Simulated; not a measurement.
HfB2: response to strain

Take HfB2 (space group P6/mmm, No. 191; relaxed with 0.1 eV smearing) as the base.

```
HfB2
1.0
    3.14568     0.00000     0.00000
   -1.57284     2.72424     0.00000
    0.00000     0.00000     3.48634
Hf B
1 2
Direct
  0.00000   0.00000   0.00000
  0.66667   0.33333   0.50000
  0.33333   0.66667   0.50000
```

Cartesian axes are those of the cell as printed.

Strains are applied to the cell and any free atomic positions relax.

Calculations: PBE (PAW; 420 eV plane waves; spin-orbit coupling left out).

Notes on the quantities. energy relative to the base: free energy F; pressure: mean of the normal stresses, compression positive.

```csv
change,energy relative to the base,pressure,volume per atom
base,0 meV/atom,0.0 GPa,9.96 Å³
tensor shear ε_xz = +0.57 %,+1.0 meV/atom,0.0 GPa,9.96 Å³
tensor shear ε_xz = +1.43 %,+6.6 meV/atom,0.3 GPa,9.96 Å³
tensor shear ε_xz = +0.86 %,+2.4 meV/atom,0.1 GPa,9.96 Å³
tensor shear ε_xz = +1.14 %,+4.2 meV/atom,0.2 GPa,9.96 Å³
tensor shear ε_xz = +0.29 %,+0.3 meV/atom,0.0 GPa,9.96 Å³
tensor shear ε_xz = +2.00 %,+13 meV/atom,0.5 GPa,9.95 Å³
tensor shear ε_xz = +1.71 %,+9.4 meV/atom,0.4 GPa,9.96 Å³
```

Whether these cells are dynamically stable was not tested. All final runs are without spin polarisation.
